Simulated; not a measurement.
We consider PbI₂ (R-3m, No. 166, 6 atoms in the cell; start mp-569595), described by PBEsol (PAW).

Settings: plane-wave cutoff 520 eV, 8×8×8 k mesh, Fermi–Dirac smearing 0.01 eV, scalar-relativistic PAW data made under PBE.

Cell (relaxed at this level):

Space group R-3m, hexagonal axes (No. 166); a = 4.5415 Å, b = 4.5415 Å, c = 42.6540 Å, α = 90.00°, β = 90.00°, γ = 120.00°

```
atom  site  symmetry       x       y       z
----  ----  --------  ------  ------  ------
Pb      6c        3m  0.0000  0.0000  0.4171
I       6c        3m  0.0000  0.0000  0.1274
I       6c        3m  0.0000  0.0000  0.2932
```
(The calculation used a cell of 6 atoms; values per cell refer to that cell.)

**Question.** Give the computed band gap.

**Answer.** 
band gap: 2.18 eV (on the SCF k mesh)

Note: the relaxation could not lower the start's symmetry, so the cell can be a saddle point above a distorted one.

Spin–orbit coupling is not included; with these elements it can move the gap by several tenths of an eV or more.

Computed values are for the static lattice.

It cost about 5 core-minutes (a rough figure) of CPU time.

A start named mp-… is a Materials Project structure, which need not be a measured phase.
